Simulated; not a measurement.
Take Al in the fcc (Cu type) structure (space group Fm-3m, No. 225; a = 4.041 Å; relaxed with 0.1 eV smearing) as the base. Axes: x, y, z lie along the cube axes.

Method: DFT with PBE, PAW potentials and a 420 eV plane-wave cutoff, no spin-orbit coupling, earlier PAW set.

Now apply this change: a pure shear with ε_xy = ε_yx = 0.0296; the atoms relax in the strained cell.

Question: Predict the stress tensor and what it implies for the stiffness.

Answer: Stress of the strained cell less that of the base (GPa, compression positive):
```
    0.4    -2.1     0.0
   -2.1     0.4     0.0
    0.0     0.0     0.2
```

Then −Δσ/γ with γ = 2ε = 0.0592 gives secant stiffness values (nonlinear terms included at this strain): C66 ≈ 36 GPa.

As a check, the harmonic strain energy −½ V₀ Δσ:ε is 6.4 meV/atom; the computed energy rise is 5.9 meV/atom.

Whether these cells are dynamically stable was not tested.
